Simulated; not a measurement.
Start of a relaxation of (SiC)4/(AlN)4 wurtzite (10-10) superlattice on AlN +1.0% (SiC held in this type, which need not be the stable form):

```xyz
32
Lattice="3.1615 0.0000 0.0000 0.0000 5.0683 0.0000 0.0000 0.0000 21.3860" Properties=species:S:1:pos:R:3 pbc="T T T"
Si     0.0000     0.0000     0.0000
C      0.0000     1.9057     0.0000
Si     1.5808     2.5342     0.8849
C      1.5808     4.4399     0.8849
Si     1.5808     0.0000     2.6546
C      1.5808     1.9057     2.6546
Si     0.0000     2.5342     3.5394
C      0.0000     4.4399     3.5394
Si     0.0000     0.0000     5.3092
C      0.0000     1.9057     5.3092
Si     1.5808     2.5342     6.1940
C      1.5808     4.4399     6.1940
Si     1.5808     0.0000     7.9638
C      1.5808     1.9057     7.9638
Si     0.0000     2.5342     8.8486
C      0.0000     4.4399     8.8486
Al     0.0000     0.0000    10.6308
N      0.0000     1.9057    10.6308
Al     1.5808     2.5342    11.5281
N      1.5808     4.4399    11.5281
Al     1.5808     0.0000    13.3227
N      1.5808     1.9057    13.3227
Al     0.0000     2.5342    14.2200
N      0.0000     4.4399    14.2200
Al     0.0000     0.0000    16.0146
N      0.0000     1.9057    16.0146
Al     1.5808     2.5342    16.9119
N      1.5808     4.4399    16.9119
Al     1.5808     0.0000    18.7065
N      1.5808     1.9057    18.7065
Al     0.0000     2.5342    19.6038
N      0.0000     4.4399    19.6038
```

Calculation: PBE (plane waves to 420 eV, PAW). Spin–orbit coupling is left out. Its k-point mesh 8×5×1, Fermi–Dirac width 0.01 eV.

Held fixed: cell quantities a, b, angles; free forces relaxed under 0.02 eV/Å.

Question: What does it relax into, and how much energy is released?

Answer: The energy falls by 0.335 eV, and the end has space group Pmc2_1, which the start had and the run cannot lower.

```xyz
32
Lattice="3.1615 0.0000 0.0000 0.0000 5.0683 0.0000 0.0000 0.0000 21.4426" Properties=species:S:1:pos:R:3 pbc="T T T"
Si     0.0000    -0.0260     0.0008
C      0.0000     1.8468     0.0576
Si     1.5808     2.4672     0.8975
C      1.5808     4.3838     0.8381
Si     1.5808    -0.0501     2.6473
C      1.5808     1.8581     2.6946
Si     0.0000     2.4798     3.5605
C      0.0000     4.3905     3.5171
Si     0.0000    -0.0544     5.3115
C      0.0000     1.8564     5.3550
Si     1.5808     2.4841     6.2247
C      1.5808     4.3923     6.1775
Si     1.5808    -0.0670     7.9745
C      1.5808     1.8496     8.0339
Si     0.0000     2.5081     8.8713
C      0.0000     4.3810     8.8145
Al     0.0000     0.0097    10.6634
N      0.0000     1.9663    10.6228
Al     1.5808     2.5878    11.5391
N      1.5808     4.5030    11.5862
Al     1.5808     0.0431    13.3753
N      1.5808     1.9715    13.3433
Al     0.0000     2.5808    14.2425
N      0.0000     4.5065    14.2685
Al     0.0000     0.0467    16.0721
N      0.0000     1.9723    16.0462
Al     1.5808     2.5773    16.9394
N      1.5808     4.5056    16.9714
Al     1.5808     0.0537    18.7756
N      1.5808     1.9689    18.7285
Al     0.0000     2.5439    19.6513
N      0.0000     4.5005    19.6919
```
